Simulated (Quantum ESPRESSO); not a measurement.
Quantum ESPRESSO 7.5, DFT, PBE, plane waves, SSSP 1.1.2 efficiency PBE: fcc Cu, atoms displaced (Cu32), 32 atoms. Basis and mesh were picked for this test and aren't claimed converged.

```json
{
  "cell": "7.23, 7.23, 7.23 Å; 90, 90, 90°",
  "distance_to_the_nearest_atom": "2.44 to 2.54 Å",
  "task": "scf",
  "k mesh": "1×1×1",
  "ecutwfc": "45 Ry",
  "ecutrho": "360 Ry",
  "occupations": "smearing",
  "smearing": "mv",
  "degauss": "0.02 Ry",
  "conv_thr": "3.2e-08 Ry",
  "tprnfor": "true",
  "tstress": "false",
  "diagonalization": "paro",
  "k-point pools (-nk)": "1",
  "mixing_mode": "plain (default)",
  "mixing_beta": "0.7 (default)",
  "mixing_ndim": "8 (default)",
  "k-points computed": "1",
  "bands": "365",
  "electrons": "608",
  "G-vectors of the density": "294491",
  "FFT grid": "90×90×90"
}
```

It runs on a single node (AMD EPYC (Zen 5), 96 cores on 1 socket, no SMT, 12 L3 cache groups).

Run on 96 ranks, it takes 34 s from launch to exit:

```bash
OMP_NUM_THREADS=1 mpirun -np 96 pw.x -nk 1 -in pw.in
```

From its output:

```
     Parallel version (MPI & OpenMP), running on      96 processor cores
     Number of MPI processes:                96
     Threads/MPI process:                     1
     R & G space division:  proc/nbgrp/npool/nimage =      96
     wavefunctions fft division:  task group distribution
     Subspace diagonalization in iterative solution of the eigenvalue problem:
     ELPA distributed-memory algorithm (size of sub-group:  4*  4 procs)
     Using Pencil Decomposition
     number of atoms/cell      =           32
     number of electrons       =       608.00
     number of Kohn-Sham states=          365
     kinetic-energy cutoff     =      45.0000  Ry
     charge density cutoff     =     360.0000  Ry
     scf convergence threshold =      3.2E-08
     mixing beta               =       0.7000
     number of iterations used =            8  plain     mixing
     No symmetry found
     number of k points=     1  Marzari-Vanderbilt smearing, width (Ry)=  0.0200
     Dense  grid:   294491 G-vectors     FFT dimensions: (  90,  90,  90)
     Smooth grid:   104199 G-vectors     FFT dimensions: (  60,  60,  60)
     Estimated max dynamical RAM per process >      18.54 MB
     Estimated total dynamical RAM >       1.74 GB
...
     init_run     :      0.33s CPU      0.46s WALL (       1 calls)
     electrons    :     28.91s CPU     31.54s WALL (       1 calls)
     forces       :      0.08s CPU      0.09s WALL (       1 calls)

     Called by init_run:
     wfcinit      :      0.12s CPU      0.17s WALL (       1 calls)
     potinit      :      0.08s CPU      0.08s WALL (       1 calls)
     hinit0       :      0.07s CPU      0.08s WALL (       1 calls)

     Called by electrons:
     c_bands      :     26.30s CPU     28.75s WALL (      31 calls)
     sum_band     :      2.04s CPU      2.19s WALL (      31 calls)
     v_of_rho     :      0.17s CPU      0.17s WALL (      32 calls)
     newd         :      0.33s CPU      0.38s WALL (      32 calls)
     mix_rho      :      0.05s CPU      0.05s WALL (      31 calls)

     Called by c_bands:
     init_us_2    :      0.04s CPU      0.04s WALL (      64 calls)
     paro_k       :     26.09s CPU     28.54s WALL (      31 calls)

     Called by paro_*:
     h_psi        :     12.24s CPU     13.59s WALL (     836 calls)
     s_psi        :      0.74s CPU      0.75s WALL (     836 calls)
     g_psi        :      0.04s CPU      0.05s WALL (    1274 calls)

     Called by h_psi:
     h_psi:calbec :      1.46s CPU      1.67s WALL (     836 calls)
     vloc_psi     :      9.92s CPU     11.04s WALL (     836 calls)
     vloc_psi:tg_ :      0.01s CPU      0.01s WALL (     836 calls)
     add_vuspsi   :      0.84s CPU      0.85s WALL (     836 calls)

     General routines
     calbec       :      1.79s CPU      2.04s WALL (     871 calls)
     fft          :      0.27s CPU      0.28s WALL (     425 calls)
     ffts         :      0.09s CPU      0.09s WALL (      63 calls)
     fftw         :     10.69s CPU     11.87s WALL (  116805 calls)
     interpolate  :      0.08s CPU      0.08s WALL (      32 calls)

     Parallel routines
     fft_scatt_xy :      0.33s CPU      0.37s WALL (  117293 calls)
     fft_scatt_yz :      9.34s CPU     10.35s WALL (  117293 calls)
     fft_scatt_tg :      0.10s CPU      0.11s WALL (  116805 calls)

     PWSCF        :     29.63s CPU     32.42s WALL
```

Wall times, medians of two to five repeats, each run alone on the node (launch to exit). Unless noted, each process is bound to its own block of adjacent cores. The times hold for this build (conda-forge: Open MPI 5.0, OpenMP, OpenBLAS 0.3.34 (pthreads), FFTW, ScaLAPACK, ELPA). Scratch files lie in a memory file system.

Q: What holds this run back, and which change relieves it on the same cores with the result kept within 1.0 meV/atom in energy, 10 meV/Å in forces (largest component)?

A: The largest part is the rest of the band solver (c_bands and wfcinit less FFTs and projectors: overlaps, rotations, waiting, and the subspace diagonalisation, which has no timer of its own in the output with paro), 43 % of the time. Of the 12 s in fft, ffts and fftw, 11 s are fft_scatt_*, the packing and exchange of data between ranks. One change that relieves it (others may too): going from k_points = 1×1×1, diagonalization = paro to k_points = gamma, diagonalization = david (default), the fastest among the values tried that keep the result: 34 s to 9.7 s (3.5× as fast). The largest move is in this rest of the band solver: 15 s to 1.4 s, where the second figure leaves out 1.8 s of diagonalisation, which is timed separately with david. The packing and exchange of FFT data between ranks (fft_scatt_*) goes from 11 s to 3.2 s. These two results differ by: energy equal as printed, forces (largest component) 4.1 meV/Å. Others tried: k_points = gamma, diagonalization = paro (17 s); k_points = 1×1×1, diagonalization = david (default) (18 s). 2 planned settings were not run, for want of time.
